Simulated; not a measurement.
System: white tin (β-Sn). Method: LDA (PAW).

Settings: plane-wave cutoff 520 eV, 24×24×24 k mesh, Fermi–Dirac smearing of a width set by the program, scalar-relativistic PAW data made under PBE.

Cell (relaxed at this level):

Sn has the tetragonal space group I4₁/amd, origin choice 1 (No. 141), Pearson symbol tI4. Conventional cell: a = b = 5.7874 Å, c = 3.1255 Å, α = β = γ = 90.00°. Sn on 4a has 6 Sn at 2.997–3.126 Å. (Neighbours: up to the widest gap in distance over summed covalent radii, below 1.35, at either atom.)
(The calculation used a cell of 2 atoms; values per cell refer to that cell.)

Problem. What does this level give for the Voigt–Reuss–Hill bulk modulus, elastic constant C33, elastic constant C12, elastic constant C13, elastic constant C11, elastic constant C44 and elastic constant C66?

Solution. 
Voigt–Reuss–Hill bulk modulus: 59.6 GPa
elastic constant C33: 102 GPa
elastic constant C12: 64.8 GPa
elastic constant C13: 38.1 GPa
elastic constant C11: 76.0 GPa
elastic constant C44: 25.2 GPa
elastic constant C66: 26.5 GPa

Measured, for comparison: elastic constant C33 95.5 GPa, elastic constant C12 61.6 GPa, elastic constant C13 44 GPa, elastic constant C11 75.3 GPa, elastic constant C44 21.9 GPa, elastic constant C66 23.4 GPa (temperature not stated, not corrected to a static lattice; as tabulated in Blaschke (2018), arXiv:1804.01586). Computed (rounded) less measured: elastic constant C33 +7 %, elastic constant C12 +5 %, elastic constant C13 -13 %, elastic constant C11 +0.9 %, elastic constant C44 +15 %, elastic constant C66 +13 %. A static lattice is as a rule a little smaller and stiffer than an uncorrected measurement, which can account for part of this.

Elastic constants are with the ions relaxed.

Spin–orbit coupling is not included.

Computed values are for the static lattice.

The program is a quantum-chemistry and plane-wave code.
